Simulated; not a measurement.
## PBE-D3(BJ) against r2SCAN+rVV10: C, biaxial strain −4.85 %, plane normal [001], relaxed out of plane

Take C in the graphite type structure (space group P6_3/mmc, No. 194; a = 2.465 Å, c = 6.729 Å; layered, stacked along the Cartesian z axis) as the base. Axes: x lies along a and z along c of the hexagonal cell.

(Cell as relaxed with PBE-D3(BJ).)

Levels (PAW, earlier PAW set): PBE-D3(BJ) (420 eV, scalar-relativistic without spin-orbit coupling); r2SCAN+rVV10 (500 eV, spin-orbit coupling left out).

Each level relaxes its own structure.

| base | PBE-D3(BJ) | r2SCAN+rVV10 |
|---|---|---|
| volume per atom | 8.85 Å³ | 8.71 Å³ |
| lattice parameter a | 2.465 Å | 2.455 Å |
| band gap | zero | zero |

One thing is altered: biaxial strain −4.85 %, plane normal [001], relaxed out of plane (Cartesian); in-plane vectors clamped, the third vector and the atoms free.

```tsv
quantity	PBE-D3(BJ)	r2SCAN+rVV10
pressure (mean of the normal stresses, compression positive)	53.5 GPa	[?]
shortest interatomic distance	1.354 Å	1.349 Å
```

### Question
Predict the missing r2SCAN+rVV10 pressure.

### Answer

- pressure (mean of the normal stresses, compression positive), r2SCAN+rVV10: 53.7 GPa

PBE-D3(BJ)'s pressure lies 0.2 GPa below r2SCAN+rVV10's; PBE-D3(BJ)'s shortest interatomic distance lies 0.005 Å above r2SCAN+rVV10's (0.4 %). Neither level is exact; r2SCAN+rVV10 is the comparison here, not a measurement.

Both levels used a Γ-centred 15 × 15 × 5 k-mesh. Symmetry keeps the compressed layers flat here; whether they would buckle was not tested.
